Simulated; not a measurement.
Functionals compared on Cl on the 1x1 (01-12) surface of corundum (cut with top plane 2 O), one in a 1x1 cell, started at the site 'top O', in the program (plane waves, PAW). The structure was relaxed with PBE; the other rows are single points on it, each with its references at the same level. Cutoff 420 eV (500 eV for r2SCAN). The points keep PBE's geometry, so the relaxation of a polaron and the settling of charge on one site are left out.

Host crystal: corundum, with a band gap (PBE, scalar-relativistic without spin-orbit coupling).

Slab: 31 atoms, 9.1 Å thick at the start under the adsorbate (thin: gaps and levels are the slab's own); k 4x4x1, smearing 0.01 eV, dipole-corrected; 14 atoms held, the rest relaxed; no symmetry held; spin-polarised, ending with about 1.0 μB a cell; orders that need a larger cell were not tried, no spin-orbit, no U, no dispersion correction. At the end it is bonded to Al. In PBE it is, or lies within 0.03 eV of, the lowest of the starts that converged. These notes are the PBE run's. RPBE: The program's check for a lower electronic state was not made. r2SCAN: The program's check for a lower electronic state was not made. Adsorption energies are against ½ Cl2(g). A negative adsorption energy means that the adsorbate is more stable on the surface than in its reference.

```json
[
 {"functional": "PBE", "adsorption energy (eV)": "0.06", "gap of the slab on its k-mesh (eV)": "0.18", "highest filled level below the top vacuum level (eV)": "7.46", "magnetic moment of the cell (μB)": "1.00", "rough cost of the single point": "–"},
 {"functional": "RPBE", "adsorption energy (eV)": "0.16", "gap of the slab on its k-mesh (eV)": "0.19", "highest filled level below the top vacuum level (eV)": "7.38", "magnetic moment of the cell (μB)": "1.00", "rough cost of the single point": "roughly 3 core-minutes"},
 {"functional": "r2SCAN", "adsorption energy (eV)": "-0.07", "gap of the slab on its k-mesh (eV)": "0.36", "highest filled level below the top vacuum level (eV)": "7.69", "magnetic moment of the cell (μB)": "1.00", "rough cost of the single point": "about 6 core-minutes (a rough figure)"}
]
```

The program is an electronic-structure code.
